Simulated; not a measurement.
Take Ni3Ge in the Cu3Au type structure (space group Pm-3m, No. 221; a = 3.578 Å; non-magnetic; a cell from a computed database, its experimental status unchecked) as the base.

(Cell as relaxed with PBE.)

Levels (PAW, earlier PAW set): PBE (420 eV, no SOC); r2SCAN (500 eV, no spin-orbit coupling).

Each level relaxes its own structure.

| base | PBE | r2SCAN |
|---|---|---|
| volume per atom | 11.45 Å³ | 11.04 Å³ |
| lattice parameter a | 3.578 Å | 3.534 Å |
| band gap | zero | zero |
| largest site moment | 0.00 μB | 0.04 μB |

It is then changed as follows: hydrostatic tension (pressure −2 GPa).

```
quantity                           PBE   r2SCAN
-----------------------------  -------  -------
shortest interatomic distance  2.539 Å  2.507 Å
band gap                          zero     zero
```

PBE's shortest interatomic distance lies 0.0325 Å above r2SCAN's (1.3 %); the two agree on the band gap. Neither level is exact; r2SCAN is the comparison here, not a measurement.

The magnetic state is the one reached from the starting moments; the real material's order can differ, and small cells can't hold many antiferromagnetic ones. Load acts through the strain it causes; cell and atoms are relaxed under it. Whether these cells are dynamically stable was not tested. Seeded moments were not kept for the base and pressure −2 GPa. Spin-polarised in the final run: r2SCAN pressure −2 GPa and r2SCAN base; the other runs are not. The zero or small gap of Ni3Ge can change with the level of theory.
